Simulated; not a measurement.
An input (PBE (PAW, no spin-orbit coupling), earlier PAW set):

Input:
```yaml
crystal:
  lattice:
    - [2.8238785182, 0, 0]
    - [0, 2.845057607, 0]
    - [0, 0, 4.0746307413]
  atoms:
    - { symbol: Al, position: [0.5, 0.5, 0.5] }
    - { symbol: Ti, position: [0, 0, 0] }
basis: { ecutwfc: 420, ecutrho_ratio: 4, xc_grid: 2, fft_grid_basis: typed }
kpoints: { mp_grid: { grid: [20, 20, 14] } }
hamiltonian:
  xc: pbe
  dispersion: none
  pseudopotentials: { paw: { folder: ./paw }, kind: paw }
scf: { occupations: { method: fermi_dirac, width: 0.1 }, convergence: { dr2_threshold: 0.0000000002 } }
relax: { f_tol: 0.005, max_steps: 50 }
output: { forces: true, stress: true }
checkpoint: { write: state.ck, write_every: 1000 }
```

**Question.** Which symmetry and how many k-points will the program report, and about how many plane waves at Γ?

**Answer.** Space group Pmmm (ITA 47) with 8 operations, k-points 968 of 5600, and 665 plane waves at Γ.

**Question.** And the final pressure?

**Answer.** -0.83 GPa (compression positive).

The cells carry an imposed strain or load. Whether these cells are dynamically stable was not tested. The final runs are not spin-polarised. The cell was made from TiAl (space group P4/mmm, No. 123) by this change: uniaxial strain ε_yy = +0.75 %.
